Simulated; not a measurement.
Consider this model of amorphous silicon (Si64). The frame is taken from the quench, at a set temperature of 300 K (mean kinetic temperature of the stretch 331 K), run with the CHGNet potential and a short-range wall. The volume is set by the preparation, not predicted. It is a model cell: composition and starting density were chosen by hand, and all elements were melted together. Levels lie close to the Fermi energy in this frame, and no moments were tried. The stretch lasted under a few ps.

```
CELL_PARAMETERS angstrom
     10.84036     0.00000     0.00000
      0.00000    10.84036     0.00000
      0.00000     0.00000    10.84036
ATOMIC_POSITIONS crystal
  Si 0.53472 0.34426 0.10507
  Si 0.02833 0.90304 0.38254
  Si 0.31490 0.15888 0.34521
  Si 0.32810 0.51591 0.38189
  Si 0.32242 0.00309 0.19705
  Si 0.13485 0.41723 0.34197
  Si 0.57479 0.96618 0.21107
  Si 0.59164 0.14022 0.78288
  Si 0.52947 0.79037 0.33806
  Si 0.18924 0.84261 0.24622
  Si 0.56497 0.37193 0.42686
  Si 0.94844 0.29205 0.88837
  Si 0.27788 0.84858 0.60476
  Si 0.10720 0.96801 0.58261
  Si 0.10432 0.20341 0.36709
  Si 0.46544 0.69711 0.04556
  Si 0.24105 0.67317 0.74581
  Si 0.61385 0.54577 0.11788
  Si 0.03314 0.73409 0.82929
  Si 0.72416 0.22867 0.46500
  Si 0.82982 0.56942 0.42675
  Si 0.33514 0.69466 0.26185
  Si 0.73304 0.79926 0.25917
  Si 0.12286 0.35846 0.03911
  Si 0.90475 0.70060 0.14059
  Si 0.85028 0.39194 0.55908
  Si 0.49727 0.80497 0.66631
  Si 0.02979 0.02254 0.07371
  Si 0.42324 0.58584 0.86793
  Si 0.68140 0.77807 0.78500
  Si 0.96273 0.07810 0.27044
  Si 0.17436 0.30652 0.81770
  Si 0.63537 0.57616 0.32583
  Si 0.21091 0.14674 0.07706
  Si 0.90700 0.07044 0.89933
  Si 0.89516 0.35405 0.10688
  Si 0.74382 0.11010 0.27321
  Si 0.40709 0.36902 0.92719
  Si 0.69891 0.07745 0.95294
  Si 0.42229 0.34308 0.28248
  Si 0.94410 0.93673 0.73019
  Si 0.15998 0.17648 0.61253
  Si 0.26161 0.53772 0.06293
  Si 0.33390 0.16129 0.87421
  Si 0.45989 0.96805 0.82681
  Si 0.82683 0.61831 0.81826
  Si 0.75856 0.88677 0.62176
  Si 0.63842 0.06431 0.59149
  Si 0.23376 0.92845 0.81714
  Si 0.95130 0.51272 0.25488
  Si 0.79315 0.40769 0.76106
  Si 0.36314 0.15993 0.57466
  Si 0.06187 0.34881 0.53754
  Si 0.25143 0.73116 0.95618
  Si 0.21708 0.47008 0.66451
  Si 0.45876 0.94030 0.49273
  Si 0.07849 0.80443 0.05632
  Si 0.42295 0.37268 0.59225
  Si 0.55913 0.58786 0.68456
  Si 0.84405 0.80216 0.44223
  Si 0.81049 0.54718 0.02116
  Si 0.59021 0.87860 0.98984
  Si 0.56840 0.35002 0.77554
  Si 0.72452 0.22730 0.10179
```

These are PBE, scalar-relativistic without spin-orbit coupling (plane waves to 420 eV, PAW) values and carry that method's errors. Sampling: one k-point at (1/4, 1/4, 1/4); Fermi-Dirac width 0.05 eV; no spin polarisation. One k-point is coarse where levels lie close to the Fermi energy, as here: forces can move by some tenths of an eV/Å on a denser mesh.

Task: What static pressure (without the ions' kinetic part) does the frame have on this sampling and cutoff?

Result: -0.27 GPa

Task: Predict the force on each atom.

Result: 
```tsv
atom	Fx	Fy	Fz
Si1	0.08	0.17	-0.73
Si2	0.07	0.10	0.57
Si3	0.61	0.08	0.70
Si4	-0.37	-0.46	0.04
Si5	0.94	0.58	0.47
Si6	-0.38	0.69	-0.86
Si7	0.04	-0.38	-0.26
Si8	-0.28	-0.42	-0.24
Si9	-1.26	-0.58	0.74
Si10	-0.76	0.05	0.09
Si11	0.53	0.68	0.72
Si12	-0.17	-0.23	-0.87
Si13	0.20	-0.86	0.40
Si14	-1.28	0.29	-0.33
Si15	0.46	0.67	-0.06
Si16	0.28	0.37	0.82
Si17	-0.43	0.52	-0.86
Si18	-0.09	-0.04	-0.87
Si19	-0.88	0.55	-0.27
Si20	-0.20	-0.23	0.00
Si21	-0.05	0.42	-0.12
Si22	1.14	-0.61	-0.40
Si23	0.95	-0.05	-0.79
Si24	0.64	-0.60	0.51
Si25	0.15	-0.22	0.53
Si26	-0.04	-0.42	-0.95
Si27	-0.15	0.00	-0.06
Si28	0.29	-0.12	-0.87
Si29	0.20	-0.16	-1.44
Si30	-0.17	-0.94	1.39
Si31	-0.88	-0.71	-0.37
Si32	-0.69	0.23	-0.24
Si33	-0.18	0.17	1.22
Si34	0.22	0.27	-1.18
Si35	0.51	0.28	0.02
Si36	0.38	0.91	-0.77
Si37	-0.09	-0.18	1.07
Si38	0.45	-0.13	0.06
Si39	0.66	-0.63	0.00
Si40	-1.22	-0.56	-0.25
Si41	0.73	-0.83	0.20
Si42	-0.75	-0.25	0.43
Si43	0.02	-0.28	0.55
Si44	-0.76	-0.33	0.67
Si45	-0.16	-0.51	0.43
Si46	0.60	-0.18	-0.03
Si47	0.79	0.62	-0.23
Si48	0.02	0.05	-0.94
Si49	0.55	0.23	0.16
Si50	0.57	0.20	0.34
Si51	-0.10	0.00	0.72
Si52	1.00	0.01	-0.63
Si53	0.02	1.10	0.53
Si54	0.65	0.28	0.02
Si55	0.21	-1.29	-0.17
Si56	0.19	0.32	0.38
Si57	-1.31	0.55	0.39
Si58	-0.03	0.42	0.65
Si59	-0.13	0.71	0.27
Si60	0.27	-1.09	0.12
Si61	-0.32	0.20	0.38
Si62	0.09	0.45	-0.41
Si63	-0.17	0.78	-0.31
Si64	-1.21	0.36	-0.13
```
(forces in eV/Å)
